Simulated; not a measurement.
The reference is CaO in the rock salt structure (space group Fm-3m, No. 225; a = 4.831 Å). Axes: x, y, z lie along the cube axes.

The values are results of PBE, PAW, 420 eV (without spin-orbit coupling), not measurements.

Before the change:

| Property | Value |
|---|---|
| Volume per atom | 14.09 Å³ |
| Electron mass | 1.4 mₑ along k, 0.44 mₑ across (at X) |
| Valence-band top at Γ | 0.00, 0.00, 0.00 eV |

The change: tensile biaxial strain of 0.50 % in the plane normal to [110], as in epitaxy on a mismatched substrate; the out-of-plane cell vector and the atoms relax.

### Question
What happens to the volume per atom, energy relative to the base, electron mass and valence-band top at Γ?

### Answer
The volume per atom goes up by 0.10 Å³ to 14.19 Å³; the energy grows by 0.5 meV/atom; the electron mass goes from 1.4 mₑ along k, 0.44 mₑ across (at X) to 1.4 mₑ along k, 0.44 mₑ across (at T); the valence-band top at Γ (three highest levels, from the VBM) becomes 0.00, -0.02, -0.03 eV (base: 0.00, 0.00, 0.00 eV).

A biaxial case was relaxed in a doubled cell and then solved in the primitive one. The levels and masses belong to the bands next to the band gap. Effective masses come from finite differences of ±0.01 Å⁻¹. Along k means along the line from Γ to the band edge. No phonon test of stability was made.
